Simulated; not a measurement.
# ZrAu₂ (I4/mmm, No. 139; structure not from a measured cell): c axis length by level of theory

No measured value is used here.

Q: Put these levels in order of the c axis length that they give for ZrAu₂ (I4/mmm, No. 139; structure not from a measured cell), smallest first: LDA, PBE, PBE-D3(BJ).

A: LDA (8.657 Å), PBE-D3(BJ) (8.771 Å), PBE (8.848 Å)

Density-functional levels without +SOC have no spin–orbit coupling. LDA, PBE-D3(BJ), PBE: the relaxation could not lower the start's symmetry, so the cell can be a saddle point above a distorted one. The program's density-functional and Hartree–Fock values are scalar-relativistic unless marked +SOC, with PAW data made under PBE.
